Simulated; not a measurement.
## Band edges of zincblende BP (F-43m) under uniaxial stress along [111]

Cell and atoms are relaxed with PBEsol to each stress (compression positive); bands and masses by PBE with spin-orbit coupling, rigid bands (plane waves, PAW). Strains are changes of length against the unloaded cell.

```yaml
crystal:
  lattice:
    - [0.00000, 2.26008, 2.26008]
    - [2.26008, 0.00000, 2.26008]
    - [2.26008, 2.26008, 0.00000]
  atoms:
    - { symbol: B, position: [0.00000, 0.00000, 0.00000] }
    - { symbol: P, position: [0.25000, 0.25000, 0.25000] }
```

```csv
stress (GPa),strain [111] (%),strain [1−10] (%),gap (eV),mean mₑ*
-20.00,5.57,-0.43,0.988,0.36
-12.00,3.14,-0.27,1.105,0.35
-4.00,0.99,-0.09,1.184,0.34
0,0,0,1.209,0.33
4.00,-0.95,0.09,1.139,0.34
12.00,-2.76,0.29,0.939,0.35
```

[111] is the direction of the load; [11−2] strains as [1−10]. Masses are conductivity masses at 300 K in electron masses, harmonic means over x, y and z.

Task: From the two loads next to zero, find the Young modulus and the ratio of transverse to axial strain.

Result: Between -4.00 and 4.00 GPa the strain along [111] changes by -1.94 % and that along [1−10] by 0.18 %. The modulus is 8.00/0.0194 = 410 GPa and the ratio of the strains 0.09 (PBEsol, atoms relaxed).

Task: Is the response still linear at the largest tension?

Result: The modulus predicts 4.85 % at -20.00 GPa; the table has 5.57 %, so the crystal is softer there.

Task: How fast does the gap move on either side of zero load?

Result: Under tension, (1.105 − 1.209) eV over -12.00 GPa = 9 meV/GPa, or about -3.3 eV per unit strain; under compression, (1.139 − 1.209) eV over 4.00 GPa = -18 meV/GPa, or about 7.4 eV per unit strain. The two slopes part by 27 meV/GPa; gaps are resolved to about 0.01 eV, which allows 3 meV/GPa, so they differ, even in sign: the gap has a turning point near zero load.

Masses are those of dilute carriers in rigid bands with one relaxation time, without polarons. Third decimals of gaps are kept for the arithmetic. Every relaxation keeps the zincblende phase (space group R3m under this load), so a transition, a distortion that breaks the symmetry or fracture can't show.
